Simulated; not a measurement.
The reference is ZrSe₂ in the CdI2 type structure (space group P-3m1, No. 164; a = 3.660 Å, c = 5.841 Å; layered, stacked along the Cartesian z axis; relaxed with 0.1 eV smearing). Axes: x lies along a and z along c of the hexagonal cell, and b points towards positive y. In fractional coordinates, Zr sits at the origin and Se at (0.333, 0.667, 0.275) and (0.667, 0.333, 0.725), which fixes the sign of the yz stress.

Level of theory: Kohn–Sham DFT with the PBEsol-D3(BJ) functional, run with PAW and 420 eV plane waves, no spin-orbit coupling. At this level the relaxed cell is clearly smaller than the measured one, both in the plane and along c, and its bands overlap by 0.39 eV, whereas real ZrSe₂ is a semiconductor. The stiffness below belongs to this contracted, semimetallic cell.

Perturbation: the cell is compressed by 1.50 % along x with no lateral relaxation; the atoms relax in the strained cell.

Predict the stress tensor and what it implies for the stiffness.

Stress of the strained cell less that of the base (GPa, compression positive):
```
    1.8     0.0     0.0
    0.0     0.3    -0.1
    0.0    -0.1     0.3
```

Then −Δσ_ii/ε with ε = -0.0150 gives secant stiffness values (nonlinear terms included at this strain): C11 ≈ 119 GPa, C12 ≈ 22 GPa and C13 ≈ 17 GPa.

Stability against distortions was not tested. The final runs are not spin-polarised.
